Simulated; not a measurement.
**Input and output of a self-consistent single point for MgF2 (Cmm2, 6 atoms in the cell) (unnamed code)**

Method of the run: PBE, PAW files (plane waves; the unnamed code).

Input:

Unnamed-code input:
```yaml
# MgF2
crystal:
  lattice:
    - [4.59690000, 0.00000000, 0.00000000]
    - [0.00000000, 4.59690000, 0.00000000]
    - [0.00000000, 0.00000000, 3.03475000]
  atoms:
    - { symbol: Mg, position: [0.00000000, 0.00000000, 0.01647600] }
    - { symbol: Mg, position: [0.50000000, 0.50000000, 0.50000000] }
    - { symbol: F, position: [0.30300000, 0.30300000, 0.00000000] }
    - { symbol: F, position: [0.80300000, 0.19700000, 0.50000000] }
    - { symbol: F, position: [0.19700000, 0.80300000, 0.50000000] }
    - { symbol: F, position: [0.69700000, 0.69700000, 0.00000000] }
basis:
  ecutwfc: 30.9 Ry
kpoints:
  mp_grid: { grid: [6, 6, 8] }
hamiltonian:
  xc: pbe
  pseudopotentials: { paw: { folder: ./paw }, kind: paw }
scf:
  occupations: { method: fermi_dirac, width: 0.0037 Ry }
output:
  forces: true
  eigenvalues: true
  stress: true
```

Output (repeated stretches shortened):

```
WARN dft: RAYON_NUM_THREADS=1 ignored (pool sized by the plan → 1); use --threads N
Pseudopotentials: kind: paw
Pseudopotential: Mg, paw, valence charge 10
Pseudopotential: F, paw, valence charge 7
Crystal: 6 atoms, lattice volume = 64.129 Å³
Basis set: ecut = 420.4159175005146 eV, 1227 PW (Γ), exchange–correlation on 64×64×48 points (8 copies of the dense FFT grid, shifted against one another)
Bands: 30, of which v1, the nominal top of the filled ones, is band 24 counted from 1 (23 counted from 0)
Symmetry: 4 space group operations
Space group: Cmm2 (ITA 35), of the structure as read, at distance tolerance 4.0e-5 Å
k-points: 65 of 288 (time reversal used)
Initial density: superposition of atomic densities (chi_scale 0.1, normalization cell, long waves kept (reshape's long-wave potential 0.01 eV rms))
Initial wavefunctions: pseudopotential atomic-orbital guess
Eigensolver: davidson
Functional: x = pbe(κ = 0.804, μ = 0.2195149727645171), c = pbe(β = 0.06672455060314922)
SCF iter   1: F=—  HF=-7092.695757 eV  |F-HF|=—  |Δ(HF+E_count)|=         —  Δρ=1.10e-1  dr2=5.23e0  ethr=3.10e-3  ⟨swp⟩=6.0  Hψ=9379  notcnv=0
all-band conjugate gradients solve this SCF's bands
preconditioner: auto → Resta (q_TF=auto, 2.600 Å⁻¹)
SCF iter   2: F=—  HF=-7091.273664 eV  |F-HF|=—  |Δ(HF+E_count)|=    1.42e0  Δρ=4.84e-2  dr2=1.31e0  ethr=3.10e-3  ⟨swp⟩=3.0  Hψ=4370  notcnv=0  defer=128
SCF iter   3: F=—  HF=-7091.056767 eV  |F-HF|=—  |Δ(HF+E_count)|=   2.17e-1  Δρ=1.85e-2  dr2=1.97e-1  ethr=2.72e-3  ⟨swp⟩=2.9  Hψ=3699  notcnv=0  defer=126
SCF iter   4: F=—  HF=-7091.015468 eV  |F-HF|=—  |Δ(HF+E_count)|=   4.13e-2  Δρ=4.11e-3  dr2=1.27e-2  ethr=4.10e-4  ⟨swp⟩=3.0  Hψ=3019  notcnv=0  defer=125
SCF iter   5: F=—  HF=-7091.016779 eV  |F-HF|=—  |Δ(HF+E_count)|=   1.31e-3  Δρ=1.33e-3  dr2=7.28e-4  ethr=2.65e-5  ⟨swp⟩=2.3  Hψ=3333  notcnv=0  defer=120
SCF iter   6: F=—  HF=-7091.017693 eV  |F-HF|=—  |Δ(HF+E_count)|=   9.13e-4  Δρ=1.48e-4  dr2=9.72e-6  ethr=1.52e-6  ⟨swp⟩=2.0  Hψ=2996  notcnv=0  defer=120
SCF iter   7: F=—  HF=-7091.017730 eV  |F-HF|=—  |Δ(HF+E_count)|=   3.76e-5  Δρ=7.31e-5  dr2=1.86e-6  ethr=2.03e-8  ⟨swp⟩=2.0  Hψ=2954  notcnv=0  defer=120
SCF iter   8: F=—  HF=-7091.017730 eV  |F-HF|=—  |Δ(HF+E_count)|=   7.81e-8  Δρ=2.60e-5  dr2=2.54e-7  ethr=3.88e-9  ⟨swp⟩=2.0  Hψ=2869  notcnv=0  defer=120
SCF iter   9: F=-7091.017730 eV  HF=-7091.017730 eV  |F-HF|=1.45e-8  |Δ(HF+E_count)|=   9.45e-8  Δρ=5.69e-6  dr2=1.61e-8  ethr=2.08e-10  ⟨swp⟩=10.3  Hψ=9094  notcnv=0
SCF 1 converged in 9 iterations: F = -7091.017730 eV  dr2 = 1.61e-8
SCF converged after 9 iterations
Free energy (F): -7091.017730 eV
Harris-Foulkes:  -7091.017730 eV  (|F-HF|=1.45e-8)
Internal energy: -7091.017730 eV  (E = F + TS)
E sigma→0 (E₀):  -7091.017730 eV
Fermi energy:    6.232650 eV
--- Per-component energies (eV) ---
  E_band       = -811.422655
  E_kinetic    = 941.799654
  E_local      = -5483.645847  (includes V_loc(G=0)·N_el)
  E_nonlocal   = 738.759879
  E_hartree    = 1920.047301
  E_xc         = -365.232380
  E_vxc        = -468.871549  (∫ρ·V_xc dr)
  E_paw        = -1423.246074  (= ΣΔE_a)
  E_vpaw       = -379.563638  (= ΣTr[D̂ρ^β])
  E_aug_tail   = 0.002242  (compensation charges beyond the density's cutoff)
  E_ewald      = -3419.502505
  E_smearing   = -0.000000  (= −TS)
  E_closure    = 0.000000  (closes the sum)
  Σ components = -7091.017730   (vs F -7091.017730, Δ=0.00e0)
--- Forces (eV/Å), atoms counted from 1 ---
  atom   1  Mg    -0.00000000    -0.00000000    -0.50269634
  atom   2  Mg     0.00000000    -0.00000000     0.01291862
  atom   3  F     -0.03858597    -0.03858597     0.00867262
  atom   4  F     -0.05773490     0.05773490     0.23621044
  atom   5  F      0.05773490    -0.05773490     0.23621044
  atom   6  F      0.03858597     0.03858597     0.00867262
  max |Σ_I F_I| component: 1.16e-5 eV/Å
--- Stress (GPa, compression-positive) ---
        6.633179      -0.115340       0.000000
       -0.115340       6.633179       0.000000
        0.000000       0.000000       7.271783
  P = ⅓ Tr σ = 6.8460 GPa (68.460 kbar)
  The stress holds the Pulay correction. Without it, at fixed plane waves, as pw.x and ABINIT print it: P = 6.4803 GPa
--- Band table (eV; the first three rows and the last of 65) ---
  k-point 0: bands = ["-68.1651", "-68.1612", "-34.9468", "-34.9441", "-34.9180", "-34.9151", "-34.9130", "-34.9081", "-18.2317", "-17.3660", "-17.3626", "-17.3032", "-1.5511", "0.0063", "0.4526", "0.4558", "0.6464", "0.6759", "1.3311", "1.3313", [...]
  k-point 1: bands = ["-68.1648", "-68.1608", "-34.9448", "-34.9421", "-34.9200", "-34.9179", "-34.9154", "-34.9149", "-18.1709", "-17.3574", "-17.3539", "-17.3091", "-1.4508", "0.1138", "0.4952", "0.5007", "0.5041", "0.6207", "1.1941", "1.1946", [...]
  k-point 2: bands = ["-68.1639", "-68.1600", "-34.9399", "-34.9371", "-34.9368", "-34.9328", "-34.9179", "-34.9147", "-18.0068", "-17.3397", "-17.3363", "-17.3328", "-1.1766", "0.1756", "0.4189", "0.4229", "0.5728", "0.5763", "0.9186", "0.9484", [...]
  k-point 64: bands = ["-68.1626", "-68.1587", "-34.9604", "-34.9574", "-34.9325", "-34.9289", "-34.9192", "-34.9153", "-17.5256", "-17.5222", "-17.3518", "-17.3483", "-1.2408", "-1.2243", "-0.5108", "-0.5095", "1.0721", "1.1140", "1.1656", [...]
```

The run converged in 9 iterations.

The starting cell has typed, rounded lattice constants, without a prior relaxation at this level. Its lattice was rescaled by up to half a per cent. One atom was moved a little off its site on purpose. With a pressure of about 7 GPa the cell is away from its equilibrium volume at this level. The unnamed code's pressure includes its estimate of the finite-basis (Pulay) stress.
